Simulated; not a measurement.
Band offsets of InP less AlAs at a (111) junction, both in the zinc blende type on the lattice of Ge, plain interfaces, from a 4/5 superlattice relaxed at PBE. Every level ran on that geometry; hybrids on coarser meshes.

Values marked by level come from PBE (plane waves to 420 eV, PAW); HSE06 (plane waves to 420 eV, PAW); HSE06 with spin-orbit coupling (plane waves to 420 eV, PAW). Geometries and values that name no level are of the first. Values not marked SOC have no spin–orbit coupling; PBE gaps are too small against experiment. Its k-point mesh 9×9×1, Fermi–Dirac width 0.01 eV. HSE06 ran on meshes of its own (6×6×2, 6×6×1); its edges and gaps are taken over the mesh and over extra points off it, mostly where PBE has its edges.

```
level                     valence offset (eV)  conduction offset (eV)  alignment
------------------------  -------------------  ----------------------  ---------
PBE                                     +0.32                   -0.66          –
HSE06 edges, PBE line-up                    ?                       ?          –
HSE06                                       ?                       ?          –
HSE06+SOC                                   ?                       ?          –
```

### Question
What belongs in the gaps?

### Answer

- HSE06 edges, PBE line-up, valence offset (eV): +0.34
- HSE06 edges, PBE line-up, conduction offset (eV): -0.50
- HSE06, valence offset (eV): +0.30
- HSE06, conduction offset (eV): -0.54
- HSE06+SOC, valence offset (eV): +0.26
- HSE06+SOC, conduction offset (eV): -0.53

Against the last row, PBE's valence offset differs by +0.06 eV and its conduction offset by -0.13 eV (PBE less that row).
